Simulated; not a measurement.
Output of an unnamed-code run (abridged):

```
WARN dft: RAYON_NUM_THREADS=1 ignored (pool sized by the plan → 1); use --threads N
Pseudopotentials: kind: paw
Pseudopotential: Si, paw, valence charge 4
Pseudopotential: Ni, paw, valence charge 18
Crystal: 8 atoms, lattice volume = 95.971 Å³
Basis set: ecut = 420 eV, 1885 PW (Γ), exchange–correlation on 72×48×80 points (8 copies of the dense FFT grid, shifted against one another)
Bands: 53, of which v1, the nominal top of the filled ones, is band 44 counted from 1 (43 counted from 0)
Symmetry: 8 space group operations
Space group: Pnma (ITA 62), of the structure as read, at distance tolerance 4.6e-5 Å
k-points: 60 of 240
Initial density: superposition of atomic densities (chi_scale 0.1, normalization cell, long waves kept (reshape's long-wave potential 0.00 eV rms))
Initial wavefunctions: pseudopotential atomic-orbital guess
Eigensolver: davidson
Functional: x = pbe(κ = 0.804, μ = 0.2195149727645171), c = pbe(β = 0.06672455060314922)
SCF iter   1: F=—  HF=-25907.865224 eV  |F-HF|=—  |Δ(HF+E_count)|=         —  Δρ=9.19e-2  dr2=8.69e0  ethr=3.10e-3  ⟨swp⟩=7.4  Hψ=12657  notcnv=0  defer=8
all-band conjugate gradients solve this SCF's bands
preconditioner: auto → Kerker (q_TF=auto, 2.689 Å⁻¹)
SCF iter   2: F=—  HF=-25906.731021 eV  |F-HF|=—  |Δ(HF+E_count)|=    1.13e0  Δρ=3.52e-2  dr2=1.93e0  ethr=3.10e-3  ⟨swp⟩=2.6  Hψ=5074  notcnv=0  defer=175
SCF iter   3: F=—  HF=-25906.228314 eV  |F-HF|=—  |Δ(HF+E_count)|=   5.03e-1  Δρ=1.91e-2  dr2=4.73e-1  ethr=2.19e-3  ⟨swp⟩=2.9  Hψ=4942  notcnv=0  defer=175
SCF iter   4: F=—  HF=-25906.142229 eV  |F-HF|=—  |Δ(HF+E_count)|=   8.61e-2  Δρ=6.32e-3  dr2=2.23e-2  ethr=5.37e-4  ⟨swp⟩=2.1  Hψ=4197  notcnv=0  defer=168
SCF iter   5: F=—  HF=-25906.141643 eV  |F-HF|=—  |Δ(HF+E_count)|=   5.86e-4  Δρ=1.48e-3  dr2=1.98e-3  ethr=2.53e-5  ⟨swp⟩=2.5  Hψ=5210  notcnv=0  defer=168
SCF iter   6: F=—  HF=-25906.141934 eV  |F-HF|=—  |Δ(HF+E_count)|=   2.92e-4  Δρ=5.70e-4  dr2=3.08e-4  ethr=2.25e-6  ⟨swp⟩=2.0  Hψ=5224  notcnv=0  defer=168
SCF iter   7: F=—  HF=-25906.141943 eV  |F-HF|=—  |Δ(HF+E_count)|=   8.76e-6  Δρ=1.15e-4  dr2=1.30e-5  ethr=3.51e-7  ⟨swp⟩=2.4  Hψ=4738  notcnv=0  defer=168
SCF iter   8: F=—  HF=-25906.141970 eV  |F-HF|=—  |Δ(HF+E_count)|=   2.68e-5  Δρ=3.12e-5  dr2=6.71e-7  ethr=1.48e-8  ⟨swp⟩=2.4  Hψ=4683  notcnv=0  defer=168
SCF iter   9: F=-25906.141970 eV  HF=-25906.141970 eV  |F-HF|=6.92e-9  |Δ(HF+E_count)|=   1.56e-7  Δρ=4.34e-6  dr2=1.39e-8  ethr=1.14e-10  ⟨swp⟩=11.2  Hψ=15276  notcnv=0
SCF 1 converged in 9 iterations: F = -25906.141970 eV  dr2 = 1.39e-8
SCF converged after 9 iterations
Free energy (F): -25906.141970 eV
Harris-Foulkes:  -25906.141970 eV  (|F-HF|=6.92e-9)
Internal energy: -25906.129644 eV  (E = F + TS)
E sigma→0 (E₀):  -25906.135807 eV
Entropy (-TS):   -0.012326 eV (-1.541 meV/atom)
Fermi energy:    14.787706 eV
--- Per-component energies (eV) ---
  E_band       = -1301.431261
  E_kinetic    = 1543.732289
  E_local      = -14980.461275  (includes V_loc(G=0)·N_el)
  E_nonlocal   = -392.127824
  E_hartree    = 7854.540167
  E_xc         = -687.651513
  E_vxc        = -787.636472  (∫ρ·V_xc dr)
  E_paw        = -8667.822432  (= ΣΔE_a)
  E_vpaw       = -2394.026921  (= ΣTr[D̂ρ^β])
  E_aug_tail   = 0.003802  (compensation charges beyond the density's cutoff)
  E_ewald      = -10576.342858
  E_smearing   = -0.012326  (= −TS)
  E_closure    = -0.000000  (closes the sum)
  Σ components = -25906.141970   (vs F -25906.141970, Δ=0.00e0)
--- Forces (eV/Å), atoms counted from 1 ---
  atom   1  Si    -0.01825310    -0.00000000     0.05537615
  atom   2  Si     0.01825310     0.00000000    -0.05537615
  atom   3  Si     0.01825310     0.00000000     0.05537615
  atom   4  Si    -0.01825310    -0.00000000    -0.05537615
  atom   5  Ni     0.03752186     0.00000000    -0.06640487
  atom   6  Ni    -0.03752186     0.00000000     0.06640487
  atom   7  Ni    -0.03752186     0.00000000    -0.06640487
  atom   8  Ni     0.03752186     0.00000000     0.06640487
  max |Σ_I F_I| component: 1.39e-17 eV/Å
--- Stress (GPa, compression-positive) ---
        3.578164       0.000000       0.000000
        0.000000       3.427535       0.000000
        0.000000       0.000000       3.340151
  P = ⅓ Tr σ = 3.4486 GPa (34.486 kbar)
  The stress holds the Pulay correction. Without it, at fixed plane waves, as pw.x and ABINIT print it: P = 3.4027 GPa
--- Band table (eV; the first three rows and the last of 60) ---
  k-point 0: bands = ["-89.1680", "-89.1640", "-89.1635", "-89.1595", "-49.6343", "-49.6305", "-49.6097", "-49.6021", "-49.5801", "-49.5800", "-49.5462", "-49.5410", "-49.5348", "-49.5309", "-49.5296", "-49.5245", "1.6658", "5.0072", "6.3580", [...]
  k-point 1: bands = ["-89.1678", "-89.1650", "-89.1624", "-89.1597", "-49.6339", "-49.6308", "-49.6091", "-49.6029", "-49.5801", "-49.5800", "-49.5458", "-49.5416", "-49.5344", "-49.5313", "-49.5289", "-49.5249", "1.8487", "4.2940", "6.8075", [...]
  k-point 2: bands = ["-89.1672", "-89.1662", "-89.1612", "-89.1603", "-49.6329", "-49.6317", "-49.6073", "-49.6049", "-49.5801", "-49.5801", "-49.5446", "-49.5431", "-49.5334", "-49.5322", "-49.5275", "-49.5260", "2.3867", "3.2405", "7.1830", [...]
  k-point 59: bands = ["-89.1636", "-89.1636", "-89.1636", "-89.1636", "-49.6207", "-49.6207", "-49.6207", "-49.6207", "-49.5569", "-49.5569", "-49.5569", "-49.5569", "-49.5364", "-49.5364", "-49.5364", "-49.5364", "6.0854", "6.0854", "6.0854", [...]
```

The structure:

```xyz
8
Lattice="5.1570 0.0000 0.0000 0.0000 3.3313 0.0000 0.0000 0.0000 5.5865" Properties=species:S:1:pos:R:3 pbc="T T T"
Si     4.2343     2.4984     3.2531
Si     0.9226     0.8328     2.3334
Si     3.5011     0.8328     0.4599
Si     1.6558     2.4984     5.1266
Ni     2.6195     0.8328     3.8464
Ni     2.5375     2.4984     1.7401
Ni     5.1160     2.4984     1.0532
Ni     0.0410     0.8328     4.5333
```

Q: Write an input that gives this output.

A: Other spellings and defaults could give the same log, and not every line can be read from it. The input that was run (DFT, PBE, plane waves, PAW files):

Unnamed-code input:
```yaml
# SiNi
crystal:
  lattice:
    - [5.156965, 0.000000, 0.000000]
    - [0.000000, 3.331264, 0.000000]
    - [0.000000, 0.000000, 5.586489]
  atoms:
    - { symbol: Si, position: [0.821090, 0.750000, 0.582320] }
    - { symbol: Si, position: [0.178910, 0.250000, 0.417680] }
    - { symbol: Si, position: [0.678910, 0.250000, 0.082320] }
    - { symbol: Si, position: [0.321090, 0.750000, 0.917680] }
    - { symbol: Ni, position: [0.507950, 0.250000, 0.688520] }
    - { symbol: Ni, position: [0.492050, 0.750000, 0.311480] }
    - { symbol: Ni, position: [0.992050, 0.750000, 0.188520] }
    - { symbol: Ni, position: [0.007950, 0.250000, 0.811480] }
basis:
  ecutwfc: 420.0
kpoints:
  mp_grid: { grid: [6, 8, 5] }
hamiltonian:
  xc: pbe
  pseudopotentials: { paw: { folder: ./paw }, kind: paw }
scf:
  occupations: { method: gaussian, width: 0.1 }
output:
  forces: true
  eigenvalues: true
  stress: true
```

The starting cell comes from a database of computed structures (which also holds hypothetical and non-ambient phases and stackings), without a prior relaxation at this level. Its lattice was rescaled by up to half a per cent. Spin polarisation is off. With a pressure of about 3 GPa the cell is away from its equilibrium volume at this level. The unnamed code's pressure includes its estimate of the finite-basis (Pulay) stress.

The unnamed code is a program for electronic structure.
